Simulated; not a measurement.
**A self-consistent single point of ZnGe3 (Pm-3m, 4 atoms in the cell) with the unnamed code**

Method: PBEsol, PAW files made with PBE (plane waves; the unnamed code).

Input as run:

Unnamed-code input:
```yaml
crystal:
  lattice:
    - [4.222360, 0.000000, 0.000000]
    - [0.000000, 4.222360, 0.000000]
    - [0.000000, 0.000000, 4.222360]
  atoms:
    - { symbol: Zn, position: [0.000000, 0.000000, 0.000000] }
    - { symbol: Ge, position: [0.000000, 0.500000, 0.500000] }
    - { symbol: Ge, position: [0.500000, 0.000000, 0.500000] }
    - { symbol: Ge, position: [0.500000, 0.500000, 0.000000] }
basis:
  ecutwfc: 420.0
kpoints:
  mp_grid: { grid: [10, 10, 10] }
hamiltonian:
  xc: pbesol
  pseudopotentials: { paw: { folder: ./paw }, kind: paw }
scf:
  occupations: { method: gaussian, width: 0.136 }
output:
  forces: true
  eigenvalues: true
  stress: true
```

Log, with long lists cut:

```
WARN dft: RAYON_NUM_THREADS=1 ignored (pool sized by the plan → 1); use --threads N
Pseudopotentials: kind: paw
Pseudopotential: Zn, paw, valence charge 12
Pseudopotential: Ge, paw, valence charge 14
Crystal: 4 atoms, lattice volume = 75.278 Å³
Basis set: ecut = 420 eV, 1419 PW (Γ), exchange–correlation on 60×60×60 points (8 copies of the dense FFT grid, shifted against one another)
Bands: 33, of which v1, the nominal top of the filled ones, is band 27 counted from 1 (26 counted from 0)
Symmetry: 48 space group operations
Space group: Pm-3m (ITA 221), of the structure as read, at distance tolerance 4.2e-5 Å
k-points: 56 of 1000
PAW frozen core: Zn, regenerated for the run's functional, and the local potential with it
PAW frozen core: Ge, regenerated for the run's functional, and the local potential with it
Initial density: superposition of atomic densities (chi_scale 0.1, normalization cell, long waves kept (reshape's long-wave potential 0.00 eV rms))
Initial wavefunctions: pseudopotential atomic-orbital guess
Eigensolver: davidson
Functional: x = pbesol(κ = 0.804, μ = 0.12345679012345678), c = pbesol(β = 0.046)
SCF iter   1: F=—  HF=-16040.455496 eV  |F-HF|=—  |Δ(HF+E_count)|=         —  Δρ=1.92e-2  dr2=2.35e-1  ethr=3.10e-3  ⟨swp⟩=5.3  Hψ=7253  notcnv=0  defer=3
all-band conjugate gradients solve this SCF's bands
preconditioner: auto → Kerker (q_TF=auto, 2.581 Å⁻¹)
SCF iter   2: F=—  HF=-16040.396015 eV  |F-HF|=—  |Δ(HF+E_count)|=   5.95e-2  Δρ=1.04e-2  dr2=7.98e-2  ethr=4.34e-4  ⟨swp⟩=2.9  Hψ=3987  notcnv=0  defer=29
SCF iter   3: F=—  HF=-16040.376171 eV  |F-HF|=—  |Δ(HF+E_count)|=   1.98e-2  Δρ=5.42e-3  dr2=1.68e-2  ethr=1.48e-4  ⟨swp⟩=3.0  Hψ=3660  notcnv=0  defer=30
SCF iter   4: F=—  HF=-16040.369237 eV  |F-HF|=—  |Δ(HF+E_count)|=   6.93e-3  Δρ=2.10e-3  dr2=2.30e-3  ethr=3.11e-5  ⟨swp⟩=2.0  Hψ=3308  notcnv=0  defer=29
SCF iter   5: F=—  HF=-16040.368675 eV  |F-HF|=—  |Δ(HF+E_count)|=   5.62e-4  Δρ=5.73e-4  dr2=1.36e-4  ethr=4.25e-6  ⟨swp⟩=2.6  Hψ=3611  notcnv=0  defer=59
SCF iter   6: F=—  HF=-16040.368674 eV  |F-HF|=—  |Δ(HF+E_count)|=   1.46e-6  Δρ=3.10e-4  dr2=2.62e-5  ethr=2.51e-7  ⟨swp⟩=2.0  Hψ=3285  notcnv=0  defer=59
SCF iter   7: F=—  HF=-16040.368683 eV  |F-HF|=—  |Δ(HF+E_count)|=   9.18e-6  Δρ=7.17e-5  dr2=1.96e-6  ethr=4.85e-8  ⟨swp⟩=2.0  Hψ=2344  notcnv=0  defer=59
SCF iter   8: F=—  HF=-16040.368683 eV  |F-HF|=—  |Δ(HF+E_count)|=   2.17e-7  Δρ=1.34e-5  dr2=1.29e-7  ethr=3.62e-9  ⟨swp⟩=2.0  Hψ=2228  notcnv=0  defer=59
SCF iter   9: F=-16040.368683 eV  HF=-16040.368683 eV  |F-HF|=6.49e-9  |Δ(HF+E_count)|=   1.01e-9  Δρ=2.57e-6  dr2=7.03e-9  ethr=1.85e-10  ⟨swp⟩=7.7  Hψ=6930  notcnv=0
SCF 1 converged in 9 iterations: F = -16040.368683 eV  dr2 = 7.03e-9
SCF converged after 9 iterations
Free energy (F): -16040.368683 eV
Harris-Foulkes:  -16040.368683 eV  (|F-HF|=6.49e-9)
Internal energy: -16040.355289 eV  (E = F + TS)
E sigma→0 (E₀):  -16040.361986 eV
Entropy (-TS):   -0.013394 eV (-3.349 meV/atom)
Fermi energy:    10.275000 eV
--- Per-component energies (eV) ---
  E_band       = -329.946122
  E_kinetic    = 420.327017
  E_local      = -7629.322839  (includes V_loc(G=0)·N_el)
  E_nonlocal   = 1465.559674
  E_hartree    = 3462.943532
  E_xc         = -291.579123
  E_vxc        = -246.819302  (∫ρ·V_xc dr)
  E_paw        = -7761.015592  (= ΣΔE_a)
  E_vpaw       = -1265.578432  (= ΣTr[D̂ρ^β])
  E_aug_tail   = -0.000167  (compensation charges beyond the density's cutoff)
  E_ewald      = -5710.818960
  E_core_change = 3.551169  (= ΣΔE_core)
  E_smearing   = -0.013394  (= −TS)
  E_closure    = -0.000000  (closes the sum)
  Σ components = -16040.368683   (vs F -16040.368683, Δ=0.00e0)
--- Forces (eV/Å), atoms counted from 1 ---
  atom   1  Zn    -0.00000000    -0.00000000     0.00000000
   [... zero for the other atoms too ...]
  max |Σ_I F_I| component: 1.93e-29 eV/Å
--- Stress (GPa, compression-positive) ---
       -4.189855       0.000000       0.000000
        0.000000      -4.189855       0.000000
        0.000000       0.000000      -4.189855
  P = ⅓ Tr σ = -4.1899 GPa (-41.899 kbar)
  The stress holds the Pulay correction. Without it, at fixed plane waves, as pw.x and ABINIT print it: P = -4.2391 GPa
--- Band table (eV; the first three rows and the last of 56) ---
  k-point 0: bands = ["-14.5115", "-14.5115", "-14.5115", "-14.5001", "-14.4631", "-14.4631", "-14.4274", "-14.4274", "-14.4274", "-14.4072", "-14.4072", "-14.3807", "-14.3671", "-14.3671", "-14.3671", "-2.2387", "2.8511", "2.8511", "3.1399", [...]
  k-point 1: bands = ["-14.5110", "-14.5082", "-14.5082", "-14.4979", "-14.4629", "-14.4613", "-14.4279", "-14.4275", "-14.4275", "-14.4090", "-14.4072", "-14.3824", "-14.3706", "-14.3706", "-14.3671", "-2.1584", "2.8044", "2.8678", "3.1297", [...]
  k-point 2: bands = ["-14.5096", "-14.4987", "-14.4987", "-14.4918", "-14.4621", "-14.4559", "-14.4292", "-14.4278", "-14.4278", "-14.4140", "-14.4070", "-14.3870", "-14.3808", "-14.3808", "-14.3671", "-1.9192", "2.5167", "2.9119", "3.1041", [...]
  k-point 55: bands = ["-14.4767", "-14.4767", "-14.4767", "-14.4726", "-14.4713", "-14.4713", "-14.4713", "-14.4165", "-14.4165", "-14.4165", "-14.4158", "-14.4158", "-14.3781", "-14.3781", "-14.3781", "1.9225", "1.9225", "1.9225", "3.1904", [...]
```

The run converged in 9 iterations.

The starting cell comes from a database of computed structures (which also holds hypothetical and non-ambient phases and stackings), without a prior relaxation at this level. With a pressure of about -4 GPa the cell is away from its equilibrium volume at this level. The unnamed code's pressure includes its estimate of the finite-basis (Pulay) stress.
